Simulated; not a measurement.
## KBr, response to strain

Take KBr in the rock salt structure (space group Fm-3m, No. 225; a = 6.549 Å) as the base. Axes: x, y, z lie along the cube axes.

Strains are applied to the cell and any free atomic positions relax; under biaxial strain the out-of-plane vector relaxes too.

All numbers come from PBEsol, no spin-orbit coupling.

Candidates:
(a) biaxial strain −1.25 %, plane normal [111], relaxed out of plane
(b) biaxial strain +2.08 %, plane normal [111], relaxed out of plane
(c) biaxial strain +0.83 %, plane normal [111], relaxed out of plane
(d) biaxial strain −1.67 %, plane normal [111], relaxed out of plane

Q: Order them by out-of-plane strain, highest first.

A: (d) biaxial strain −1.67 %, plane normal [111], relaxed out of plane (+1.83 %), (a) biaxial strain −1.25 %, plane normal [111], relaxed out of plane (+1.39 %), (c) biaxial strain +0.83 %, plane normal [111], relaxed out of plane (-0.87 %), (b) biaxial strain +2.08 %, plane normal [111], relaxed out of plane (-2.28 %)

No phonon test of stability was made.
